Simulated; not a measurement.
Consider the following.

```yaml
crystal:
  lattice:
    - [4.02436, 0.05352, 0.00000]
    - [0.05352, 4.02436, 0.00000]
    - [0.00000, 0.00000, 4.02436]
  atoms:
    - { symbol: K, position: [0.00000, 0.00000, 0.00000] }
    - { symbol: Ta, position: [0.50000, 0.50000, 0.50000] }
    - { symbol: O, position: [0.50000, 0.00000, 0.50000] }
    - { symbol: O, position: [0.00000, 0.50000, 0.50000] }
    - { symbol: O, position: [0.50000, 0.50000, 0.00000] }
```

No spin polarisation.

The values are results of PBE, PAW, 420 eV (spin-orbit coupling left out), not measurements. Γ-centred 8×8×8 mesh, Fermi–Dirac width 0.05 eV.

**Question.** What is the computed pressure (mean of the normal stresses, compression positive)?

**Answer.** 0.03 GPa.

**Question.** What space group does the calculation give?

**Answer.** Cmmm (No. 65).

The cells carry an imposed strain or load. No phonon test of stability was made. The cell was made from KTaO3 in the cubic perovskite structure (space group Pm-3m, No. 221) by this change: tensor shear ε_xy = +1.33 %.
